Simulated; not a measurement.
# Short convergence ladders for PtSe2 (P3m1, 3 atoms in the cell)

```
CELL_PARAMETERS angstrom
      1.85940    -3.22058     0.00000
      1.85940     3.22058     0.00000
      0.00000     0.00000     5.06476
ATOMIC_POSITIONS crystal
  Pt 0.00000 0.00000 0.00987
  Se 0.33333 0.66667 0.25500
  Se 0.66667 0.33333 0.74500
```

Base method: PBE, PAW files (plane waves).

Base settings: basis.ecutwfc = 30.9 Ry; kpoints.mp_grid.grid = 8 8 5; hamiltonian.xc = pbe; hamiltonian.pseudopotentials = {kind: paw} (the program's default PAW files); scf.occupations.method = fermi_dirac; scf.occupations.width = 0.0007 Ry.

The count of work is k-points × plane waves × bands × iterations; it is no time. 

**The cutoff for other potential files**

Level: DFT, PBE, plane waves, harder PAW files (source: dft).

In this ladder: hamiltonian.pseudopotentials = {kind: paw, source: dft}.

The second cell is the first with its lattice scaled by 0.98.

The mesh stays at the base's, so the ladder's end is converged at best in this setting alone.

The first pressure column holds the program's estimate of the finite-basis (Pulay) stress, which hides part of the cutoff error; the other is without it.

Only quantities that move along the ladder and can be compared are tabulated.

```csv
basis.ecutwfc,free energy less the last step's (meV/atom),energy of the compressed cell less the first (meV/atom),pressure (GPa),pressure without the Pulay estimate (GPa),largest difference of a force vector from the last step's (eV/Å),count of work / last
19.1 Ry,11868.23,-1.37,0.76,-382.32,0.497,0.12
23.5 Ry,2694.61,74.90,5.35,-114.62,0.048,0.14
29.8 Ry,206.27,80.03,6.08,-8.97,0.003,0.20
36.4 Ry,5.54,80.23,6.15,5.45,0.000,0.28
42.6 Ry,0.45,80.31,6.16,6.15,0.000,0.36
51.1 Ry,0.19,80.30,6.15,6.15,0.000,0.46
63.9 Ry,0.09,80.30,6.15,6.15,0.000,0.64
85.3 Ry,0.00,80.30,6.15,6.15,0.000,1.0
```

Coarsest basis.ecutwfc that holds the energy of the compressed cell less the first within 0.5 meV/atom of the last step, with all finer ones: 29.8 Ry, at 0.20 of the last step's count of work; the step before is off by 5.4 meV/atom.

Coarsest basis.ecutwfc that holds the pressure within 1 GPa of the last step, with all finer ones: 23.5 Ry, at 0.14 of the last step's count of work; the step before is off by 5.4 GPa.

Coarsest basis.ecutwfc that holds the free energy within 0.5 meV/atom of the last step, with all finer ones: 42.6 Ry, at 0.36 of the last step's count of work; the step before is off by 5.5 meV/atom.

The energy difference between the two cells stays within 1 meV/atom of the last step's from 29.8 Ry on, the total only from 42.6 Ry on: much of the error is common to both cells and cancels.

At the lowest cutoff the pressure without the Pulay estimate lies 388 GPa under the last step's, the usual sign of Pulay stress in an incomplete plane-wave basis.

**The density cutoff**

The second cell is the first with its lattice scaled by 0.98.

The mesh stays at the base's, so the ladder's end is converged at best in this setting alone.

Only quantities that move along the ladder and can be compared are tabulated.

```tsv
basis.ecutrho_ratio	free energy less the last step's (meV/atom)	energy of the compressed cell less the first (meV/atom)	pressure (GPa)
2	-20.05	81.56	7.07
3	-0.28	79.96	6.13
4	-0.01	79.95	6.11
5	0.00	79.95	6.11
6	0.00	79.95	6.11
8	0.00	79.95	6.11
10	0.00	79.95	6.11
12	0.00	79.95	6.11
16	0.00	79.95	6.11
```

Coarsest basis.ecutrho_ratio that holds the energy of the compressed cell less the first within 0.5 meV/atom of the last step, with all finer ones: 3; the step before is off by 1.6 meV/atom.

Coarsest basis.ecutrho_ratio that holds the free energy within 1 meV/atom of the last step, with all finer ones: 3; the step before is off by 20 meV/atom.

Coarsest basis.ecutrho_ratio that holds the pressure within 0.5 GPa of the last step, with all finer ones: 3; the step before is off by 0.96 GPa.

On the base run: the starting cell has typed, rounded lattice constants, without a prior relaxation at this level. Its lattice was rescaled by up to half a per cent. One atom was moved a little off its site on purpose. Spin polarisation is off. In the base run, with a pressure of about 6 GPa the cell is away from its equilibrium volume at this level.

Keys are those of the program.
